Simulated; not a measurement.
Take ZrS2 in the fluorite structure (space group Fm-3m, No. 225; a = 6.263 Å; a hypothetical phase, not in the database extracts checked) as the base.

The other end (x = 1) is ZrSi2 in the fluorite structure (space group Fm-3m, No. 225; a hypothetical phase, not in the database extracts checked): 20.78 Å³/atom, gap zero; this end may not be an ambient phase.

Method: Kohn–Sham DFT with the PBE functional, run with PAW and 420 eV plane waves, no spin-orbit coupling, earlier PAW set.

Si replaces a fraction x of S; each row is one arrangement (x, atoms in the cell, starting space group or random), fully relaxed.

One change was made to it. Results:

The mixing energy is +0.12 eV/atom (to 0.01 eV only: unlike meshes or grids) (against an end that may be hypothetical); the deviation of the volume from the linear (Vegard-type) interpolation comes out as +1.1 %; the band gap remains zero.

Task: Which of these changes matches the shifts?
A) x(Si) = 0.5, 6 atoms, R-3m
B) x(Si) = 0.75, 6 atoms, R3m
C) x(Si) = 0.25, 6 atoms, P-4m2

Result: C, x(Si) = 0.25, 6 atoms, P-4m2. For comparison, the mixing energy in the other runs: x(Si) = 0.5, 6 atoms, R-3m gives +0.05 eV/atom; x(Si) = 0.75, 6 atoms, R3m gives -0.20 eV/atom.

These are small ordered cells, not random alloys; other orderings at the same x differ. No phonon test of stability was made. The final runs are not spin-polarised. ZrSi2, ZrSiS and Zr2Si3S have a high density of states at the Fermi level and may be magnetic at this level. Under x(Si) = 0.5, 6 atoms, R-3m the cell changed shape so far that it is another structure. Under x(Si) = 0.75, 6 atoms, R3m the atoms also moved far from their fluorite sites, with the evenly spaced Zr layers drawing together in pairs, so its mixing energy is not that of a fluorite alloy. A zero or small gap of ZrS2 can be the functional's error rather than a property of the material.
